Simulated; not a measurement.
Input and output of a self-consistent single point for SrCaVInO6 (P1, 10 atoms in the cell) (unnamed code).

Method: PBE0, default PAW files made with PBE (plane waves; the unnamed code).

```
SrCaVInO6
1.0
    0.00000     4.00911     4.00911
    4.00911     0.00000     4.00911
    4.00911     4.00911     0.00000
Sr Ca V In O
1 1 1 1 6
Direct
  0.25330   0.24603   0.25121
  0.74742   0.75503   0.75060
  0.49885   0.49996   0.49013
  0.99698   0.00746   0.99586
  0.73845   0.27005   0.26124
  0.73291   0.26204   0.74062
  0.26479   0.72737   0.73847
  0.25977   0.73480   0.26797
  0.73979   0.73270   0.26571
  0.26774   0.26454   0.73820
```

Reference input (self-consistent single point, DFT, PBE0, plane waves, default PAW files made with PBE): basis.ecutwfc = 420 eV; kpoints.mp_grid.grid = 3 3 3; hamiltonian.xc = pbe0; hamiltonian.pseudopotentials = {kind: paw} (the program's default PAW files); scf.occupations.method = fixed. This run's input differs from it in these lines:

Unnamed-code input:
```diff
@@ -19,3 +19,3 @@
 kpoints:
-  mp_grid: { grid: [3, 3, 3] }
+  mp_grid: { grid: [4, 4, 4] }
 hamiltonian:
```

Output (repeated stretches shortened):

```
   [... inner SCF lines left out ...]
SCF 1 stopped early in 5 iterations: F = -17284.474791 eV  dr2 = 2.63e-5
Functional: x = 0.75 pbe(κ = 0.804, μ = 0.2195149727645171) + 0.25 exact, c = pbe(β = 0.06672455060314922)
Exchange kernel: α = 0.2500, full range, Wigner–Seitz truncation, v(0) = 14151.8992 eV·Å³, q-mesh 4×4×4, nearest image of the exchange supercell L = 22.68 Å, …
SCF 2 stopped early in 11 iterations: F = -17289.137429 eV  dr2 = 5.85e-6
hybrid outer 1: dexx = +8.030e-2 eV, tail = 1.69e-4 eV
   [... lines left out ...]
hybrid outer 2: dexx = +4.649e-6 eV, tail = 8.19e-8 eV, Δε = 2.85e-3 eV (about 6.93e-5 eV left of the loop's levels), ΔF = 2.85e-2 eV/Å (tail 3.15e-3)
Exchange kernel: α = 0.2500, full range, Wigner–Seitz truncation, v(0) = 14151.8992 eV·Å³, q-mesh 4×4×4, nearest image of the exchange supercell L = 22.68 Å, …
SCF 4 converged in 3 iterations: F = -17289.136495 eV  dr2 = 1.90e-9
hybrid outer 3: dexx = +6.737e-9 eV, tail = 4.24e-9 eV, Δε = 3.46e-4 eV (about 7.87e-5 eV left of the loop's levels), ΔF = 4.10e-4 eV/Å (tail 3.07e-4)
solve of the band table under the exchange operator …
the search or the solves at the SCF's close seem to have found levels that the self-consistency loop had missed (the run counts 1) …
hybrid SCF converged: 3 outer / 20 inner (+5 warm-up), last move |dexx| = 6.74e-9 eV, tail = 4.24e-9 eV
   [... lines left out ...]
Free energy (F): -17289.136495 eV
Fermi energy:    7.420069 eV
   [... lines left out ...]
  atom  10  O     -0.36505787    -0.04062593     0.38914374
--- Stress (GPa, compression-positive) ---
       -7.931996      -0.065126       0.431314
       -0.065126      -7.568341       0.098392
        0.431314       0.098392      -8.087801
  P = ⅓ Tr σ = -7.8627 GPa (-78.627 kbar)
  The stress holds the Pulay correction. Without it, at fixed plane waves, as pw.x and ABINIT print it: P = -8.3064 GPa
```

The run converged, with 25 iterations in all over 4 SCF loops. Against the reference run the free energy falls by 1.1 meV/atom, the pressure stays at -7.86 GPa, the largest force moves little (0.907 to 0.914 eV/Å) and the gap on the mesh goes from 3.671 to 3.642 eV.

The starting cell comes from a database of computed structures (which also holds hypothetical and non-ambient phases and stackings), without a prior relaxation at this level. Its atoms were displaced at random from the sites of space group no. 216. With a pressure of about -8 GPa the cell is away from its equilibrium volume at this level. The unnamed code's pressure includes its estimate of the finite-basis (Pulay) stress.

Cost on one core of a shared machine: roughly 7 min.
